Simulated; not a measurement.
**Response to strain in Re**

Consider Re in the hcp (Mg type) structure (space group P6_3/mmc, No. 194; a = 2.752 Å, c = 4.440 Å; relaxed with 0.1 eV smearing). Axes: x lies along a and z along c of the hexagonal cell.

Strains are applied to the cell with all other cell strains held at zero, and any free atomic positions relax.

The values are results of an electronic-structure code, PBEsol, PAW, cutoff 420 eV, no SOC, not measurements.

Candidates:
(a) uniaxial strain ε_xx = +1.50 %
(b) uniaxial strain ε_xx = +2.00 %
(c) uniaxial strain ε_xx = +3.00 %
(d) uniaxial strain ε_xx = +2.50 %

Notes on the quantities. energy relative to the base: free energy F.

Question: Roughly how large is the energy relative to the base, in meV/atom, for each strain? List them lowest first.

Answer: (a) uniaxial strain ε_xx = +1.50 % (+6.2 meV/atom), (b) uniaxial strain ε_xx = +2.00 % (+11 meV/atom), (d) uniaxial strain ε_xx = +2.50 % (+17 meV/atom), (c) uniaxial strain ε_xx = +3.00 % (+24 meV/atom)

No phonon test of stability was made. The final runs are not spin-polarised.
